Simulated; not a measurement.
Take BAs in the zinc blende structure (space group F-43m, No. 216; a = 4.7679 Å) as the base. Axes: x, y, z lie along the cube axes.

Structures relaxed with Kohn–Sham DFT with the PBEsol functional, run with PAW and 420 eV plane waves, no SOC.

Base:

Simulated powder pattern, Cu Kα1, λ = 1.54056 Å (kinematic, ideal powder, no thermal factors, no anomalous dispersion; the 10 strongest lines at most, above 2 %, up to 2θ = 90°):

```
2θ (°)  I/Imax (%)    hkl
------  ----------  -----
32.50          100  (111)
37.70           40  (200)
54.38           40  (220)
64.80           40  (311)
68.06          9.5  (222)
80.51          6.3  (400)
89.53           17  (331)
```

The change: compressive biaxial strain of 1.25 % in the plane normal to [1 -1 1], as in epitaxy on a mismatched substrate; the out-of-plane cell vector and the atoms relax.

After the change:

Simulated powder pattern, Cu Kα1, λ = 1.54056 Å (kinematic, ideal powder, no thermal factors, no anomalous dispersion; the 10 strongest lines at most, above 2 %, up to 2θ = 90°):

| 2θ (°) | I/Imax (%) | hkl |
|---|---|---|
| 32.40 | 34 | (1 -1 1) |
| 32.86 | 100 | (111) |
| 37.99 | 54 | (200) |
| 54.51 | 27 | (202) |
| 55.13 | 26 | (220) |
| 64.85 | 14 | (3 -1 1) |
| 65.41 | 26 | (311) |
| 65.69 | 13 | (131) |
| 68.91 | 9.4 | (222) |
| 81.24 | 8.4 | (400) |

The indices refer to the base's conventional cell; one index is shown for lines that coincide. The space group is now R3m (No. 160).

Whether these cells are dynamically stable was not tested.
